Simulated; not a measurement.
Output of an unnamed-code run (abridged):

```
WARN dft: RAYON_NUM_THREADS=1 ignored (pool sized by the plan → 1); use --threads N
basis.fft_grid_basis auto: the FFT boxes are laid along the combinations [[1, 0, 1], [0, 1, 1], [0, 0, 1]] of the cell's own vectors, 4.962, 4.962 and 8.690 Å …
Pseudopotentials: kind: paw
Pseudopotential: Ba, paw, valence charge 10
Pseudopotential: Hf, paw, valence charge 26
Pseudopotential: S, paw, valence charge 6
Crystal: 7 atoms, lattice volume = 195.749 Å³
Basis set: ecut = 420 eV, 3839 PW (Γ), FFT grids on a1+a3, a2+a3, a3, exchange–correlation on 72×72×120 points (8 copies of the dense FFT grid, shifted against one another)
Bands: 42, of which v1, the nominal top of the filled ones, is band 35 counted from 1 (34 counted from 0)
Symmetry: 8 space group operations
Space group: I4mm (ITA 107), of the structure as read, at distance tolerance 5.8e-5 Å
k-points: 40 of 343 (time reversal used)
PAW frozen core: Ba, regenerated for the run's functional, and the local potential with it
PAW frozen core: Hf, regenerated for the run's functional, and the local potential with it
PAW frozen core: S, regenerated for the run's functional, and the local potential with it
Initial density: superposition of atomic densities (neutral atoms: chi_scale 0, normalization atom), corrected by the library's trained network
Initial wavefunctions: pseudopotential atomic-orbital guess
Eigensolver: davidson
Functional: x = pbesol(κ = 0.804, μ = 0.12345679012345678), c = pbesol(β = 0.046)
SCF iter   1: F=—  HF=-30876.638521 eV  |F-HF|=—  |Δ(HF+E_count)|=         —  Δρ=4.59e-3  dr2=7.67e-2  ethr=1.77e-3  ⟨swp⟩=10.6  Hψ=8005  notcnv=0
all-band conjugate gradients solve this SCF's bands
preconditioner: auto → Resta (q_TF=auto, 2.299 Å⁻¹)
SCF iter   2: F=—  HF=-30876.621358 eV  |F-HF|=—  |Δ(HF+E_count)|=   1.72e-2  Δρ=1.55e-3  dr2=7.10e-3  ethr=1.10e-4  ⟨swp⟩=2.2  Hψ=2679  notcnv=0  defer=64
SCF iter   3: F=—  HF=-30876.620401 eV  |F-HF|=—  |Δ(HF+E_count)|=   9.57e-4  Δρ=6.04e-4  dr2=7.10e-4  ethr=1.01e-5  ⟨swp⟩=2.0  Hψ=2999  notcnv=0  defer=64
SCF iter   4: F=—  HF=-30876.620488 eV  |F-HF|=—  |Δ(HF+E_count)|=   8.65e-5  Δρ=2.86e-4  dr2=1.70e-4  ethr=1.01e-6  ⟨swp⟩=2.0  Hψ=2909  notcnv=0  defer=64
SCF iter   5: F=—  HF=-30876.620472 eV  |F-HF|=—  |Δ(HF+E_count)|=   1.57e-5  Δρ=8.77e-5  dr2=2.14e-5  ethr=2.43e-7  ⟨swp⟩=2.0  Hψ=2868  notcnv=0  defer=64
SCF iter   6: F=—  HF=-30876.620630 eV  |F-HF|=—  |Δ(HF+E_count)|=   1.58e-4  Δρ=3.14e-5  dr2=2.59e-6  ethr=3.06e-8  ⟨swp⟩=2.0  Hψ=2685  notcnv=0  defer=64
SCF iter   7: F=—  HF=-30876.620634 eV  |F-HF|=—  |Δ(HF+E_count)|=   3.88e-6  Δρ=5.87e-6  dr2=1.33e-7  ethr=3.69e-9  ⟨swp⟩=2.0  Hψ=3003  notcnv=0  defer=64
SCF iter   8: F=-30876.620634 eV  HF=-30876.620634 eV  |F-HF|=8.48e-10  |Δ(HF+E_count)|=   1.38e-7  Δρ=1.93e-6  dr2=1.30e-8  ethr=1.43e-10  ⟨swp⟩=11.5  Hψ=8060  notcnv=0
SCF 1 converged in 8 iterations: F = -30876.620634 eV  dr2 = 1.30e-8
SCF converged after 8 iterations
Free energy (F): -30876.620634 eV
Harris-Foulkes:  -30876.620634 eV  (|F-HF|=8.48e-10)
Internal energy: -30876.620608 eV  (E = F + TS)
E sigma→0 (E₀):  -30876.620621 eV
Entropy (-TS):   -0.000026 eV (-0.004 meV/atom)
Fermi energy:    7.630398 eV
--- Per-component energies (eV) ---
  E_band       = -347.999266
  E_kinetic    = 1184.243901
  E_local      = -10362.535250  (includes V_loc(G=0)·N_el)
  E_nonlocal   = -1008.484629
  E_hartree    = 4699.268985
  E_xc         = -1016.974619
  E_vxc        = -887.999982  (∫ρ·V_xc dr)
  E_paw        = -19423.738747  (= ΣΔE_a)
  E_vpaw       = 1328.237117  (= ΣTr[D̂ρ^β])
  E_aug_tail   = 0.000001  (compensation charges beyond the density's cutoff)
  E_ewald      = -4950.202005
  E_core_change = 1.801755  (= ΣΔE_core)
  E_smearing   = -0.000026  (= −TS)
  E_closure    = -0.000000  (closes the sum)
  Σ components = -30876.620634   (vs F -30876.620634, Δ=0.00e0)
--- Forces (eV/Å), atoms counted from 1 ---
  atom   1  Ba    -0.00000000    -0.00000000    -0.12050647
  atom   2  Ba    -0.00000000     0.00000000    -0.00960390
  atom   3  Hf     0.00000000     0.00000000     0.04023062
  atom   4  S      0.00000000     0.00000000     0.01223861
  atom   5  S      0.00000000     0.00000000     0.01223861
  atom   6  S      0.00000000     0.00000000     0.07177997
  atom   7  S     -0.00000000    -0.00000000    -0.00636950
  max |Σ_I F_I| component: 7.94e-6 eV/Å
--- Stress (GPa, compression-positive) ---
       -2.517031      -0.000000      -0.000000
       -0.000000      -2.517031      -0.000000
       -0.000000      -0.000000      -3.128503
  P = ⅓ Tr σ = -2.7209 GPa (-27.209 kbar)
  The stress holds the Pulay correction. Without it, at fixed plane waves, as pw.x and ABINIT print it: P = -2.7305 GPa
--- Band table (eV; the first three rows and the last of 40) ---
  k-point 0: bands = ["-54.5413", "-23.2837", "-23.2837", "-23.1125", "-19.4267", "-19.4064", "-5.7607", "-4.6629", "-4.5795", "-4.5795", "-4.5743", "-4.5743", "-4.5237", "-4.5110", "-4.5110", "-4.4948", "-4.4882", "-4.4836", "-4.4706", "-4.4706", [...]
  k-point 1: bands = ["-54.5413", "-23.2860", "-23.2859", "-23.1123", "-19.4242", "-19.4056", "-5.6430", "-4.8648", "-4.7668", "-4.7568", "-4.6040", "-4.5486", "-4.5324", "-4.5158", "-4.4920", "-4.4872", "-4.4795", "-4.4752", "-4.4714", "-4.1805", [...]
  k-point 2: bands = ["-54.5413", "-23.2911", "-23.2910", "-23.1120", "-19.4188", "-19.4038", "-5.3778", "-4.9835", "-4.9667", "-4.8163", "-4.6582", "-4.5584", "-4.5322", "-4.5249", "-4.4879", "-4.4861", "-4.4773", "-4.4769", "-4.4739", "-3.8878", [...]
  k-point 39: bands = ["-54.5413", "-23.2860", "-23.2836", "-23.1124", "-19.4205", "-19.4110", "-5.7630", "-4.8306", "-4.7397", "-4.6083", "-4.5706", "-4.5376", "-4.5358", "-4.5135", "-4.4921", "-4.4875", "-4.4748", "-4.4706", "-4.4704", "-4.2019", [...]
```

The structure:

```xyz
7
Lattice="-2.4810 2.4810 7.9503 2.4810 -2.4810 7.9503 2.4810 2.4810 -7.9503" Properties=species:S:1:pos:R:3 pbc="T T T"
Ba     0.0000     0.0000     5.7392
Ba     0.0000     0.0000    10.2113
Hf     0.0000     0.0000     0.0000
S      0.0000     2.4810     0.0000
S      2.4810     0.0000     0.0000
S      0.0000     0.0000    13.3349
S      0.0000     0.0000     2.5657
```

Reconstruct the input of this run.

Other spellings and defaults could give the same log, and not every line can be read from it. The input that was run (DFT, PBEsol, plane waves, default PAW files made with PBE):

Unnamed-code input:
```yaml
crystal:
  lattice:
    - [-2.48101100, 2.48101100, 7.95028500]
    - [2.48101100, -2.48101100, 7.95028500]
    - [2.48101100, 2.48101100, -7.95028500]
  atoms:
    - { symbol: Ba, position: [0.36094500, 0.36094500, 0.00000000] }
    - { symbol: Ba, position: [0.64220000, 0.64220000, 0.00000000] }
    - { symbol: Hf, position: [0.00000000, 0.00000000, 0.00000000] }
    - { symbol: S, position: [0.50000000, 0.00000000, 0.50000000] }
    - { symbol: S, position: [0.00000000, 0.50000000, 0.50000000] }
    - { symbol: S, position: [0.83864000, 0.83864000, 0.00000000] }
    - { symbol: S, position: [0.16136000, 0.16136000, 0.00000000] }
basis:
  ecutwfc: 420.0
kpoints:
  mp_grid:
    grid: [7, 7, 7]
hamiltonian:
  xc: pbesol
  pseudopotentials:
    kind: paw
scf:
  occupations:
    method: fermi_dirac
    width: 0.05
output:
  forces: true
  eigenvalues: true
  stress: true
```

The starting cell comes from a database of computed structures (which also holds hypothetical and non-ambient phases and stackings), without a prior relaxation at this level. Its lattice was rescaled by up to half a per cent. One atom was moved a little off its site on purpose. Spin-orbit coupling is off. The unnamed code's pressure includes its estimate of the finite-basis (Pulay) stress.

The unnamed code is a first-principles code.
